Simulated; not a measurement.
The reference is Ti in the hcp (Mg type) structure (space group P6_3/mmc, No. 194; a = 2.9395 Å, c = 4.6539 Å; relaxed with 0.1 eV smearing). Axes: x lies along a and z along c of the hexagonal cell.

Level of theory: DFT with PBE, PAW potentials and a 420 eV plane-wave cutoff, no SOC, earlier PAW set.

Strains are applied to the cell and any free atomic positions relax; under biaxial strain the out-of-plane vector relaxes too.

One change was made to it. Results:

| quantity | base | after |
|---|---|---|
| pressure (mean of the normal stresses, compression positive) | 0.0 GPa | 2.3 GPa |
| shortest interatomic distance | 5.443 bohr | 5.459 bohr |

Question: Name the change that was made.
A. biaxial strain −1.73 %, plane normal [001], relaxed out of plane
B. isotropic strain −1.02 %
C. tensor shear ε_xy = +2.68 %
D. uniaxial strain ε_zz = −1.03 %
E. uniaxial strain ε_zz = +0.63 %

Answer: A, biaxial strain −1.73 %, plane normal [001], relaxed out of plane. For comparison, the pressure in the other runs: uniaxial strain ε_zz = −1.03 % gives 1.2 GPa; isotropic strain −1.02 % gives 3.6 GPa; tensor shear ε_xy = +2.68 % gives 0.1 GPa; uniaxial strain ε_zz = +0.63 % gives -0.7 GPa.

Whether these cells are dynamically stable was not tested. All final runs are without spin polarisation.
